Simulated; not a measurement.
Structure of amorphous Ta₂₈B₈N₁₄ (periodic cell):

```yaml
crystal:
  lattice:
    - [8.72979, 0.08326, 0.11374]
    - [0.08326, 8.50962, -0.13393]
    - [0.11374, -0.13393, 8.73019]
  atoms:
    - { symbol: Ta, position: [0.74383, 0.53873, 0.96037] }
    - { symbol: Ta, position: [0.07364, 0.88319, 0.96537] }
    - { symbol: Ta, position: [0.51152, 0.45400, 0.71361] }
    - { symbol: Ta, position: [0.76404, 0.93915, 0.10134] }
    - { symbol: Ta, position: [0.79618, 0.41277, 0.29044] }
    - { symbol: Ta, position: [0.08086, 0.18448, 0.49663] }
    - { symbol: Ta, position: [0.38440, 0.47418, 0.02817] }
    - { symbol: Ta, position: [0.13131, 0.52303, 0.45164] }
    - { symbol: Ta, position: [0.87150, 0.75209, 0.39426] }
    - { symbol: Ta, position: [0.43492, 0.73828, 0.84249] }
    - { symbol: Ta, position: [0.85825, 0.41840, 0.64023] }
    - { symbol: Ta, position: [0.51919, 0.73613, 0.19366] }
    - { symbol: Ta, position: [0.23553, 0.21570, 0.80566] }
    - { symbol: Ta, position: [0.18156, 0.88883, 0.29625] }
    - { symbol: Ta, position: [0.58655, 0.02966, 0.78355] }
    - { symbol: Ta, position: [0.38768, 0.99750, 0.04511] }
    - { symbol: Ta, position: [0.04460, 0.58319, 0.13462] }
    - { symbol: Ta, position: [0.75804, 0.09298, 0.43317] }
    - { symbol: Ta, position: [0.15520, 0.85156, 0.61100] }
    - { symbol: Ta, position: [0.25307, 0.25220, 0.20055] }
    - { symbol: Ta, position: [0.62554, 0.24887, 0.03270] }
    - { symbol: Ta, position: [0.42008, 0.14260, 0.50255] }
    - { symbol: Ta, position: [0.97001, 0.23782, 0.04526] }
    - { symbol: Ta, position: [0.45669, 0.46925, 0.37357] }
    - { symbol: Ta, position: [0.78885, 0.74117, 0.72902] }
    - { symbol: Ta, position: [0.53874, 0.80439, 0.52692] }
    - { symbol: Ta, position: [0.87604, 0.10692, 0.76722] }
    - { symbol: Ta, position: [0.15112, 0.55433, 0.79330] }
    - { symbol: B, position: [0.27961, 0.73433, 0.06801] }
    - { symbol: B, position: [0.27633, 0.62664, 0.23901] }
    - { symbol: B, position: [0.33957, 0.62553, 0.59774] }
    - { symbol: B, position: [0.68194, 0.55987, 0.50746] }
    - { symbol: B, position: [0.32851, 0.70817, 0.41535] }
    - { symbol: B, position: [0.35795, 0.97278, 0.71172] }
    - { symbol: B, position: [0.64389, 0.34438, 0.49700] }
    - { symbol: B, position: [0.64973, 0.22516, 0.64339] }
    - { symbol: N, position: [0.98063, 0.97118, 0.44941] }
    - { symbol: N, position: [0.78850, 0.17385, 0.20195] }
    - { symbol: N, position: [0.83939, 0.33108, 0.87709] }
    - { symbol: N, position: [0.37687, 0.04725, 0.27592] }
    - { symbol: N, position: [0.27167, 0.32137, 0.42311] }
    - { symbol: N, position: [0.10105, 0.36341, 0.66590] }
    - { symbol: N, position: [0.17447, 0.09420, 0.01969] }
    - { symbol: N, position: [0.15285, 0.39633, 0.99222] }
    - { symbol: N, position: [0.98114, 0.64595, 0.60185] }
    - { symbol: N, position: [0.59699, 0.49068, 0.16045] }
    - { symbol: N, position: [0.97328, 0.82974, 0.17615] }
    - { symbol: N, position: [0.63640, 0.80276, 0.95611] }
    - { symbol: N, position: [0.67203, 0.87565, 0.32694] }
    - { symbol: N, position: [0.97401, 0.89405, 0.76556] }
```

These are PBE, scalar-relativistic without spin-orbit coupling (plane waves to 420 eV, PAW) values and carry that method's errors. Neutral PBE cell, which sets geometry, pressure and energy: sampling: a 2×2×2 Γ-centred mesh; Fermi-Dirac width 0.1 eV; no spin polarisation. The usual formal charges leave 122 electrons over, so the level spacing at the Fermi energy parts defect or band states and needn't be the band gap.

Preparation: random packing, a CHGNet melt and quench, and a DFT relaxation. N atoms were pushed apart under 1.9 Å during the dynamics, to hinder bonds among them. The hot cell started wider than the set density and was brought back towards it in steps. It is the lowest in DFT energy of 2 quenches. It is a model cell: composition and starting density were chosen by hand, and all elements were melted together. No dispersion term was used. Its density started from a set value of 14.60 and ended at 13.70 g/cm³. The simulated quench (nominally 380 K/ps over its main leg) is rapid and tends to freeze in more defects than a deposited or slowly cooled glass has. A cell of this size samples the disorder only roughly. Volume and shape were free in the relaxation.

Question: Give the pressure and the spacing of the highest filled and lowest empty levels.

Answer: 
```json
{
  "Pressure on a 2×2×2 Γ-centred mesh": "0.15 GPa",
  "Largest force and stress component on that mesh (the relaxation ran on one k-point at (1/4, 1/4, 1/4))": "0.48 eV/Å and 0.3 GPa",
  "Level spacing at the Fermi energy on a 2×2×2 Γ-centred mesh (PBE)": "within the smearing (under twice its width)"
}
```

Neighbours within Ta-Ta 3.12 Å, Ta-B 2.49 Å, Ta-N 2.62 Å, B-B 1.97 Å, B-N 1.86 Å, N-N 1.70 Å count as bonded. Two cations that share two anions don't count as bonded, nor two that share one unless they lie closer than Ta-Ta 3.04 Å, Ta-B 2.42 Å, B-B 1.80 Å.
